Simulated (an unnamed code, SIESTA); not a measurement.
A SIESTA input for a self-consistent single point of Li2Pd (P6/mmm, 3 atoms in the cell) (DFT, GGA PBEsol, numerical atomic orbitals TZP, PseudoDojo PBEsol standard norm-conserving potentials (rewritten from UPF to PSML)):

```
# files in the folder: Li.psml Pd.psml (PseudoDojo PBEsol standard)
SystemName  Li2Pd
SystemLabel li2pd

NumberOfAtoms                3
NumberOfSpecies              2
%block ChemicalSpeciesLabel
  1 3 Li
  2 46 Pd
%endblock ChemicalSpeciesLabel
LatticeConstant              1.0 Bohr
%block LatticeVectors
     7.946525121    0.000000000    0.000000000
    -3.973262561    6.881893107    0.000000000
     0.000000000    0.000000000    5.064201452
%endblock LatticeVectors
AtomicCoordinatesFormat      Ang
%block AtomicCoordinatesAndAtomicSpecies
    -0.000002103    2.427828547    1.339930000  1
     2.102562103    1.213912453    1.339930000  1
     0.000000000    0.000000000    0.000000000  2
%endblock AtomicCoordinatesAndAtomicSpecies

XC.functional                GGA
XC.authors                   PBEsol
PAO.BasisSize                TZP
PAO.EnergyShift              0.01 Ry
PAO.Polarization.NonPerturbative true
MeshCutoff                   300 Ry
%block kgrid.MonkhorstPack
    9   0   0  0.0
    0   9   0  0.0
    0   0  12  0.0
%endblock kgrid.MonkhorstPack
OccupationFunction           FD
ElectronicTemperature        1160.45 K

MaxSCFIterations             150
SCF.Mixer.Method             Pulay
SCF.Mixer.Weight             0.1
SCF.Mixer.History            8
SCF.DM.Tolerance             1.0E-05
Diag.ParallelOverK           true
WriteForces                  true
```

Q: Give the unnamed-code input for the same structure, mesh, smearing and functional.

A: This is the input that was run; spellings and numerical settings could be chosen otherwise.

Unnamed-code input:
```yaml
# Li2Pd
crystal:
  lattice:
    - [4.205120, 0.000000, 0.000000]
    - [-2.102560, 3.641741, 0.000000]
    - [0.000000, 0.000000, 2.679860]
  atoms:
    - { symbol: Li, position_ang: [-0.000002, 2.427829, 1.339930] }
    - { symbol: Li, position_ang: [2.102562, 1.213912, 1.339930] }
    - { symbol: Pd, position_ang: [0.000000, 0.000000, 0.000000] }
kpoints:
  mp_grid: { grid: [9, 9, 12] }
hamiltonian:
  xc: pbesol
  pseudopotentials: { paw: { folder: ./paw }, kind: paw }
scf:
  occupations: { method: fermi_dirac, width: 0.1 eV }
output:
  forces: true
  eigenvalues: true
  stress: true
```

Basis settings and potentials, where a program has them, do not carry over. This input uses DFT, PBEsol, plane waves, PAW files made with PBE. Both were run: pressure -0.63 GPa in SIESTA and -0.44 in the unnamed code. The unnamed code's pressure is the one without its finite-basis correction.

On SIESTA: the starting cell comes from a database of computed structures (which also holds hypothetical and non-ambient phases and stackings), without a prior relaxation at this level. Spin polarisation is off. Values carry the incompleteness of an atom-centred basis.

On the unnamed code: the starting cell comes from a database of computed structures (which also holds hypothetical and non-ambient phases and stackings), without a prior relaxation at this level. Spin polarisation is off.
